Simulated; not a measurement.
The reference is CdGeAs2 in the chalcopyrite structure (space group I-42d, No. 122; a = 5.942 Å, c = 11.312 Å). Axes: x, y, z lie along a, b, c of the conventional cell.

All numbers come from PBEsol (plane waves to 420 eV, PAW, spin-orbit coupling left out).

It is then changed as follows: the cell is compressed by 0.75 % along z with no lateral relaxation; the atoms relax in the strained cell.

Question: Predict the stress tensor and what it implies for the stiffness.

Answer: Stress of the strained cell less that of the base (GPa, compression positive):
```
   0.37    0.00    0.00
   0.00    0.37    0.00
   0.00    0.00    0.61
```

Then −Δσ_ii/ε with ε = -0.0075 gives relaxed-ion elastic constants: C33 ≈ 81 GPa, C13 ≈ 50 GPa and C23 ≈ 50 GPa.

Stability against distortions was not tested.

The program is a code for electronic structure.
